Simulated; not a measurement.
A self-consistent single point of Fe2O3 (R-3c, 10 atoms in the cell) with the unnamed code

Level of theory: PBE+U, harder PAW files (source: dft) (plane waves; the unnamed code).

The input file:

Unnamed-code input:
```yaml
crystal:
  lattice:
    - [2.530420, 1.460939, 4.563425]
    - [-2.530420, 1.460939, 4.563425]
    - [0.000000, -2.921877, 4.563425]
  atoms:
    - { symbol: Fe, position: [0.854820, 0.854820, 0.854820], spin: 4.0 }
    - { symbol: Fe, position: [0.145180, 0.145180, 0.145180], spin: 4.0 }
    - { symbol: Fe, position: [0.645180, 0.645180, 0.645180], spin: 4.0 }
    - { symbol: Fe, position: [0.354820, 0.354820, 0.354820], spin: 4.0 }
    - { symbol: O, position: [0.444600, 0.750000, 0.055400] }
    - { symbol: O, position: [0.555400, 0.250000, 0.944600] }
    - { symbol: O, position: [0.055400, 0.444600, 0.750000] }
    - { symbol: O, position: [0.944600, 0.555400, 0.250000] }
    - { symbol: O, position: [0.750000, 0.055400, 0.444600] }
    - { symbol: O, position: [0.250000, 0.944600, 0.555400] }
basis:
  ecutwfc: 930.0
kpoints:
  mp_grid: { grid: [4, 4, 4] }
hamiltonian:
  xc: pbe
  pseudopotentials: { kind: paw, source: dft }
  hubbard: { sites: [{ species: Fe, l: d, u_eff: 5.3 }] }
magnetization:
  spin_polarized: true
scf:
  occupations: { method: fermi_dirac, width: 0.1 }
output:
  forces: true
  eigenvalues: true
  stress: true
```

Log, with long lists cut:

```
WARN dft: RAYON_NUM_THREADS=1 ignored (pool sized by the plan → 1); use --threads N
Fe: projections on atomic orbitals take those of the free atom [Ne] 3s2 3p6 3d6 4s2, of charge +0.00 (hamiltonian.pseudopotentials.projection_atoms) …
O: projections on atomic orbitals take those of the free atom [He] 2s2 2p4, of charge +0.00 (hamiltonian.pseudopotentials.projection_atoms) …
Pseudopotentials: kind: paw
Pseudopotential: Fe, paw, valence charge 16
Pseudopotential: O, paw, valence charge 6
Crystal: 10 atoms, lattice volume = 101.220 Å³
Basis set: ecut = 930 eV, 6569 PW (Γ), exchange–correlation on 128×128×128 points (8 copies of the dense FFT grid, shifted against one another)
Bands: 70, of which v1, the nominal top of the filled ones, is band 50 counted from 1 (49 counted from 0)
Symmetry: 12 space group operations
Space group: R-3c (ITA 167), of the structure as read, at distance tolerance 4.7e-5 Å
Magnetic group: BNS 167.103 (UNI 1333), of the structure as read, at distance tolerance 4.7e-5 Å
k-points: 13 of 64
Initial density: superposition of atomic densities (chi_scale 0.1, normalization cell, long waves kept (reshape's long-wave potential 0.00 eV rms))
Starting moments: Σ|m| = 16 μB on 4 of 10 sites
Initial wavefunctions: pseudopotential atomic-orbital guess
Eigensolver: davidson
Functional: x = pbe(κ = 0.804, μ = 0.2195149727645171), c = pbe(β = 0.06672455060314922)
SCF iter   1: F=—  HF=-21322.222112 eV  |F-HF|=—  |Δ(HF+E_count)|=         —  Δρ=7.20e-2 (↑7.20e-2 ↓5.35e-2)  dr2=4.43e0  dr2_m=2.18e0  M=18.961 μB ∫|m|=18.961 μB  β_m=1.00  ethr=3.10e-3  ⟨swp⟩=5.4  Hψ=6109  notcnv=0  defer=20
all-band conjugate gradients solve this SCF's bands
preconditioner: auto → Kerker (q_TF=auto, 2.723 Å⁻¹)
spin=Collinear: Kerker preconditioning applied to the charge; magnetization (m = ρ↑ − ρ↓) channel mixes plain (no charge-response kernel on spin).
SCF iter   2: F=—  HF=-21323.441063 eV  |F-HF|=—  |Δ(HF+E_count)|=    1.22e0  Δρ=3.78e-2 (↑3.78e-2 ↓2.59e-2)  dr2=1.81e0  dr2_m=4.75e-1  M=19.989 μB ∫|m|=19.989 μB  β_m=1.00  ethr=3.10e-3  ⟨swp⟩=3.0  Hψ=3501  notcnv=0  defer=160
preconditioner: auto → Resta (q_TF=auto, 2.723 Å⁻¹)
   [... lines left out ...]
SCF iter  11: F=—  HF=-21324.055912 eV  |F-HF|=—  |Δ(HF+E_count)|=   2.05e-4  Δρ=1.90e-4 (↑5.25e-5 ↓1.90e-4)  dr2=4.79e-5  dr2_m=7.31e-6  M=19.999 μB ∫|m|=19.999 μB  β_m=0.88  ethr=1.21e-7  ⟨swp⟩=2.9  Hψ=3138  notcnv=0  defer=158
SCF iter  12: F=—  HF=-21324.055932 eV  |F-HF|=—  |Δ(HF+E_count)|=   2.04e-5  Δρ=2.35e-5 (↑2.35e-5 ↓1.58e-5)  dr2=1.36e-6  dr2_m=9.55e-8  M=19.999 μB ∫|m|=19.999 μB  β_m=0.94  ethr=4.79e-8  ⟨swp⟩=2.5  Hψ=2904  notcnv=0  defer=158
SCF iter  13: F=—  HF=-21324.055933 eV  |F-HF|=—  |Δ(HF+E_count)|=   8.71e-7  Δρ=1.41e-5 (↑1.31e-5 ↓1.41e-5)  dr2=4.90e-7  dr2_m=4.43e-8  M=19.999 μB ∫|m|=19.999 μB  β_m=0.88  ethr=1.36e-9  ⟨swp⟩=2.0  Hψ=2878  notcnv=0  defer=158
SCF iter  14: F=-21324.055933 eV  HF=-21324.055933 eV  |F-HF|=4.83e-9  |Δ(HF+E_count)|=   3.56e-8  Δρ=7.41e-6 (↑3.73e-6 ↓7.41e-6)  dr2=9.40e-8  dr2_m=1.08e-8  M=19.999 μB ∫|m|=19.999 μB  ethr=1.00e-10  ⟨swp⟩=8.4  Hψ=8204  notcnv=0
SCF 1 converged in 14 iterations: F = -21324.055933 eV  dr2 = 9.40e-8
WARN: an SCF from antiferromagnetic starting moments (-4.10, -4.10, 4.10, 4.10, 0.00, 0.00, 0.00, 0.00, 0.00, 0.00 Bohr magnetons, atom by atom) was not made, …
SCF converged after 14 iterations
Magnetization: 19.9993 μB (59.9997 up, 40.0003 down)
Absolute magnetization: 19.9993 μB (∫|ρ↑−ρ↓|, with the PAW one-centre terms)
Spin contamination: 0.0120 ħ² per cell (⟨S²⟩ above its minimum at these occupations)
Per-site moments (μB) at R_I (Å): [(3.956208282803067, 0.8063449564327885), (3.956208282803068, 0.8063449564327886), (3.956208282803066, 0.8063449564327885), (3.956208282803066, 0.8063449564327885), (0.37110302341790996, 0.8063449564327886), [...]
Free energy (F): -21324.055933 eV
Harris-Foulkes:  -21324.055933 eV  (|F-HF|=4.83e-9)
Internal energy: -21324.055301 eV  (E = F + TS)
E sigma→0 (E₀):  -21324.055617 eV
Entropy (-TS):   -0.000632 eV (-0.063 meV/atom)
Fermi energy:    11.975298 eV
--- Per-component energies (eV) ---
  E_band       = -1384.879545
  E_kinetic    = 3797.045421
  E_local      = -14837.255239  (includes V_loc(G=0)·N_el)
  E_nonlocal   = 2503.257116
  E_hartree    = 4541.669503
  E_xc         = -1125.323810
  E_vxc        = -1451.681904  (∫ρ·V_xc dr)
  E_hubbard    = 6.494699  (on-site DFT+U / exact-exchange correction)
  E_vhub       = -47.854146  (the Hubbard potential's part of the band-sum identity)
  E_paw        = -5863.222631  (= ΣΔE_a)
  E_vpaw       = -431.744848  (= ΣTr[D̂ρ^β])
  E_aug_tail   = -0.000010  (compensation charges beyond the density's cutoff)
  E_ewald      = -10346.720352
   [... lines left out ...]
        0.000000      14.528562      -0.000000
        0.000000      -0.000000      12.031412
  P = ⅓ Tr σ = 13.6962 GPa (136.962 kbar)
  The stress holds the Pulay correction. Without it, at fixed plane waves, as pw.x and ABINIT print it: P = 13.6860 GPa
--- Band table (eV; the first three rows and the last of 26) ---
  k-point 0 ↑: bands = ["-80.5106", "-80.5083", "-80.5073", "-80.5048", "-46.4758", "-46.4698", "-46.4598", "-46.4598", "-46.4578", "-46.4578", "-46.4461", "-46.4457", "-46.4394", "-46.4394", "-46.4358", "-46.4358", "-8.0022", "-6.6513", "-6.6513", [...]
  k-point 1 ↑: bands = ["-80.5101", "-80.5084", "-80.5077", "-80.5054", "-46.4751", "-46.4704", "-46.4600", "-46.4594", "-46.4580", "-46.4546", "-46.4470", "-46.4462", "-46.4402", "-46.4380", "-46.4380", "-46.4356", "-7.7757", "-6.7077", "-6.6291", [...]
  k-point 2 ↑: bands = ["-80.5092", "-80.5092", "-80.5068", "-80.5068", "-46.4726", "-46.4726", "-46.4603", "-46.4603", "-46.4547", "-46.4547", "-46.4460", "-46.4460", "-46.4414", "-46.4414", "-46.4360", "-46.4360", "-7.2265", "-7.2265", "-6.6087", [...]
  k-point 12 ↓: bands = ["-75.4178", "-75.4178", "-75.4133", "-75.4133", "-41.5049", "-41.5049", "-41.4816", "-41.4816", "-41.4816", "-41.4816", "-41.4772", "-41.4772", "-41.4530", "-41.4530", "-41.4530", "-41.4530", "-6.5956", "-6.5956", "-5.5644", [...]
Occupation matrices written to occupation_matrices
```

The run converged in 14 iterations.

The starting cell comes from a database of computed structures (which also holds hypothetical and non-ambient phases and stackings), without a prior relaxation at this level. Its lattice was rescaled by a random factor within 2.5 % of one. The magnetic order is ferromagnetic, as typed at the start, whereas hematite, the real material of this structure, is antiferromagnetic; energy, levels and stress here belong to the ferromagnetic state. Other orders were not searched systematically. With U or open f shells several self-consistent states can exist. The program warned that, by what it read of turns of the moments, another magnetic order lies lower. With a pressure of about 14 GPa the cell is away from its equilibrium volume at this level. The unnamed code's pressure includes its estimate of the finite-basis (Pulay) stress.

These are the values that this program gave, and no reference: magnets with a U can end in a higher state.

Cost on one core of a shared machine: roughly 60 s.
